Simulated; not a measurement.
We consider spinel HgCr2O4, described by HSE06 (plane waves, PAW).

The input as run:

Input:
```yaml
crystal:
  lattice:
    - [0.0, 4.3336539142, 4.3336539142]
    - [4.3336539142, 0.0, 4.3336539142]
    - [4.3336539142, 4.3336539142, 0.0]
  atoms:
    - { symbol: Cr, position: [0.625, 0.125, 0.625], spin: 3.0 }
    - { symbol: Cr, position: [0.125, 0.625, 0.625], spin: 3.0 }
    - { symbol: Cr, position: [0.625, 0.625, 0.125], spin: 3.0 }
    - { symbol: Cr, position: [0.625, 0.625, 0.625], spin: 3.0 }
    - { symbol: Hg, position: [0.0, 0.0, 0.0], spin: 0.0 }
    - { symbol: Hg, position: [0.25, 0.25, 0.25], spin: 0.0 }
    - { symbol: O, position: [0.3956550768, 0.8130347697, 0.3956550768], spin: 0.0 }
    - { symbol: O, position: [0.4369652303, 0.8543449232, 0.8543449232], spin: 0.0 }
    - { symbol: O, position: [0.3956550768, 0.3956550768, 0.8130347697], spin: 0.0 }
    - { symbol: O, position: [0.8543449232, 0.4369652303, 0.8543449232], spin: 0.0 }
    - { symbol: O, position: [0.3956550768, 0.3956550768, 0.3956550768], spin: 0.0 }
    - { symbol: O, position: [0.8543449232, 0.8543449232, 0.8543449232], spin: 0.0 }
    - { symbol: O, position: [0.8130347697, 0.3956550768, 0.3956550768], spin: 0.0 }
    - { symbol: O, position: [0.8543449232, 0.8543449232, 0.4369652303], spin: 0.0 }
basis:
  ecutwfc: 460
  ecutrho_ratio: 4
  xc_grid: 2
kpoints:
  mp_grid: { grid: [6, 6, 6] }
hamiltonian:
  xc: hse06
  dispersion: none
  pseudopotentials: { kind: paw }
scf:
  occupations: { method: fermi_dirac, width: 0.01 }
  convergence: { dr2_threshold: 0.0000000014 }
output:
  forces: true
  stress: true
  eigenvalues: true
magnetization:
  spin_polarized: true
```

The run printed, among other lines:

```
WARN output.stress: scf.exx.energy_threshold = 1e-6 eV is looser than the 1.4e-7 eV advised for a stress under a hybrid functional (1e-8 eV for each atom of …
Crystal: 14 atoms, lattice volume = 162.777 Å³
Basis set: ecut = 460 eV, 3695 PW (Γ), exchange–correlation on 90×90×90 points (8 copies of the dense FFT grid, shifted against one another)
Bands: 94, of which v1, the nominal top of the filled ones, is band 72 counted from 1 (71 counted from 0)
Symmetry: 48 space group operations
Space group: Fd-3m (ITA 227), of the structure as read, at distance tolerance 5.5e-5 Å
k-points: 16 of 216
Initial density: superposition of atomic densities (chi_scale 0.1, normalization cell, long waves kept (reshape's long-wave potential 0.09 eV rms))
SCF 1 converged in 22 iterations: F = -45678.104479 eV  dr2 = 3.70e-10
Crystal: 14 atoms, lattice volume = 162.777 Å³
Initial density: handed on by an earlier stage of this run
Crystal: 14 atoms, lattice volume = 162.777 Å³
Crystal: 14 atoms, lattice volume = 162.777 Å³
SCF 4 converged in 5 iterations: F = -45682.253258 eV  dr2 = 1.04e-10
Magnetization: 12.0000 μB (78.0000 up, 66.0000 down)
Free energy (F): -45682.253258 eV
Internal energy: -45682.253258 eV  (E = F + TS)
E sigma→0 (E₀):  -45682.253258 eV
Fermi energy:    11.568068 eV
--- Forces (eV/Å), atoms counted from 1 ---
  atom   1  Cr     0.00000000     0.00000000     0.00000000
  atom   2  Cr     0.00000000     0.00000000     0.00000000
  atom   3  Cr     0.00000000    -0.00000000     0.00000000
  atom   4  Cr     0.00000000     0.00000000     0.00000000
  atom   5  Hg     0.00000000     0.00000000     0.00000000
  atom   6  Hg     0.00000000     0.00000000     0.00000000
  atom   7  O      0.00095377    -0.00095377     0.00095377
  atom   8  O      0.00095377    -0.00095377    -0.00095377
  atom   9  O      0.00095377     0.00095377    -0.00095377
  atom  10  O     -0.00095377     0.00095377    -0.00095377
  atom  11  O     -0.00095377    -0.00095377    -0.00095377
  atom  12  O      0.00095377     0.00095377     0.00095377
  atom  13  O     -0.00095377     0.00095377     0.00095377
  atom  14  O     -0.00095377    -0.00095377     0.00095377
--- Stress (GPa, compression-positive) ---
        0.030445      -0.000000       0.000000
        0.000000       0.030445       0.000000
        0.000000       0.000000       0.030445
  P = ⅓ Tr σ = 0.0304 GPa (0.304 kbar)
```

The PAW data were made under PBE.

The run is spin-polarised with parallel starting moments, which need not be the measured order.

Note: the magnetic order was assumed, not searched for or taken from measurement.

Cost on a shared machine: about 30 core-minutes (a rough figure).
